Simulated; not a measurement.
Consider a (110) superlattice of 7 layers of Ge and 7 of CuI (both in the zinc blende type), in-plane lattice that of CuI; the cell holds Ge14Cu7I7.

Methods: PBE (plane waves to 420 eV, PAW); HSE06 (plane waves to 420 eV, PAW); HSE06 with spin-orbit coupling (plane waves to 420 eV, PAW). Geometries and values that name no level are of the first. Values not marked SOC have no spin–orbit coupling; PBE gaps are too small against experiment. Its k-point mesh 7×5×1, Fermi–Dirac width 0.01 eV. HSE06 ran on meshes of its own (4×3×1); its edges and gaps are taken over the mesh and over extra points off it, mostly where PBE has its edges.

Predict its period and gap.


| Property | Result |
|---|---|
| period | 29.19 Å |
| in-plane lattice vector | 4.299 Å |
| strain of bulk Ge held on this lattice, in plane and along the normal | +5.53 %, then -2.19 % |
| PBE gap of the superlattice over the mesh and listed points off it | closed, bands overlapping by 0.1 eV |
| HSE06 gap of the superlattice over the mesh and listed points off it | 0.22 eV |
| HSE06+SOC gap of the superlattice over the mesh and listed points off it | 0.19 eV |
